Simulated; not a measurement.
# TiSi2, response to strain

Consider TiSi$_{2}$ (space group Cmcm, No. 63).

```
CELL_PARAMETERS angstrom
      1.76356    -6.76170     0.00000
      1.76356     6.76170     0.00000
      0.00000     0.00000     3.56562
ATOMIC_POSITIONS crystal
  Si 0.94171 0.05829 0.75000
  Si 0.05829 0.94171 0.25000
  Si 0.25028 0.74972 0.75000
  Si 0.74972 0.25028 0.25000
  Ti 0.60322 0.39678 0.75000
  Ti 0.39678 0.60322 0.25000
```

Cartesian axes are those of the cell as printed.

Strains are applied to the cell and any free atomic positions relax; under biaxial strain the out-of-plane vector relaxes too; under stress the whole cell relaxes.

Computed with r2SCAN (PAW, scalar-relativistic without spin-orbit coupling), earlier PAW set.

Notes on the quantities. pressure: mean of the normal stresses, compression positive.

```json
[
 {"variant": "base", "shortest interatomic distance": "2.380 Å", "pressure": "0.0 GPa", "space group": "Cmcm (No. 63)"},
 {"variant": "biaxial strain −3.74 %, plane normal [001], relaxed out of plane", "shortest interatomic distance": "2.384 Å", "pressure": "7.7 GPa", "space group": "Cmcm (No. 63)"},
 {"variant": "biaxial strain +0.38 %, plane normal [001], relaxed out of plane", "shortest interatomic distance": "2.380 Å", "pressure": "-0.6 GPa", "space group": "Cmcm (No. 63)"},
 {"variant": "biaxial strain +2.28 %, plane normal [001], relaxed out of plane", "shortest interatomic distance": "2.382 Å", "pressure": "-3.7 GPa", "space group": "Cmcm (No. 63)"},
 {"variant": "biaxial strain +4.91 %, plane normal [001], relaxed out of plane", "shortest interatomic distance": "2.388 Å", "pressure": "-7.0 GPa", "space group": "Cmcm (No. 63)"},
 {"variant": "isotropic strain +3.27 %", "shortest interatomic distance": "2.420 Å", "pressure": "-10.9 GPa", "space group": "Cmcm (No. 63)"},
 {"variant": "uniaxial strain ε_xx = −1.94 %", "shortest interatomic distance": "(withheld)", "pressure": "(withheld)", "space group": "Cmcm (No. 63)"},
 {"variant": "tensor shear ε_yz = −1.16 %", "shortest interatomic distance": "2.362 Å", "pressure": "0.1 GPa", "space group": "C2/m (No. 12)"},
 {"variant": "uniaxial stress, 5 GPa tension along z", "shortest interatomic distance": "2.393 Å", "pressure": "–", "space group": "Cmcm (No. 63)"}
]
```

### Question
What belongs in the blanks?

### Answer

- uniaxial strain ε_xx = −1.94 %, shortest interatomic distance: 2.373 Å
- uniaxial strain ε_xx = −1.94 %, pressure: 3.1 GPa

Without a gap, meshes like the base's 14×14×13 leave anisotropic stresses uncertain by several tenths of a GPa, and small strain energies with them. Stability under load was not tested beyond the relaxation. All final runs are without spin polarisation.
